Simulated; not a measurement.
Take MoTe₂ in the 2H-MoS2 type structure (space group P6_3/mmc, No. 194; a = 3.4967 Å, c = 13.6973 Å; layered, stacked along the Cartesian z axis) as the base.

Computed with PBE-D3(BJ), PAW, 420 eV (scalar-relativistic without spin-orbit coupling), earlier PAW set.

Free-standing slabs (3 atom(s) a layer) normal to the stacking axis with 15 Å of vacuum; in-plane cell relaxed.

One change was made to it. Results:

| quantity | base | after |
|---|---|---|
| excess energy per area of both faces (slab less bulk energy over the cell's area: twice a surface energy) | – | 0.62 J/m² |
| band gap | 0.60 eV | 0.83 eV |
| gap character | – | indirect, Γ → K–Γ (44 % along) |

Q: What was done to the base?
(A) 3 layers
(B) 2 layers
(C) 1 layer

A: B, 2 layers. For comparison, the band gap in the other runs: 3 layers gives 0.72 eV; 1 layer gives 1.19 eV.

The excess energy carries the mismatch between the slab's and the bulk's meshes. Spin-orbit coupling, missing from the scalar runs, can matter with Te. Stability against distortions was not tested. The D3 term's C6 switches between coordination references near this geometry, which can add small steps to energies. Labels are those of the standard path for the cell's own space group.
